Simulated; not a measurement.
**CdSn2O (model structure, started from the BC2N type, R3m, No. 160, 4 atoms in the cell)**

Calculation: PBE (plane waves, PAW).

Numerical settings: plane-wave cutoff 520 eV, 18×18×18 k mesh, Fermi–Dirac smearing 0.05 eV, scalar-relativistic PAW data made under PBE.

Cell (relaxed at this level):

```cif
data_CdOSn2
_chemical_formula_sum 'Cd1 O1 Sn2'
_space_group_name_H-M_alt 'P 1'
_space_group_IT_number 1
_cell_length_a 7.81765
_cell_length_b 7.81765
_cell_length_c 7.81765
_cell_angle_alpha 29.257
_cell_angle_beta 29.257
_cell_angle_gamma 29.257
loop_
_space_group_symop_operation_xyz
  'x, y, z'
loop_
_atom_site_label
_atom_site_type_symbol
_atom_site_fract_x
_atom_site_fract_y
_atom_site_fract_z
_atom_site_occupancy
Cd1 Cd 0.97070 0.97070 0.97070 1
O1 O 0.86824 0.86824 0.86824 1
Sn1 Sn 0.52359 0.52359 0.52359 1
Sn2 Sn 0.38744 0.38744 0.38744 1
```

| Item | Value |
|---|---|
| band gap | zero (no gap) |

Note: the relaxation could raise the start's symmetry but not lower it, so the cell can be a saddle point.

Spin–orbit coupling is not included; it can open a gap where bands touch, and shift volumes and moduli.

A model structure was made by putting elements into a prototype or built by hand; it is no filed structure, need not be a known phase, and can be a saddle point held by its symmetry.

The program is an electronic-structure code.
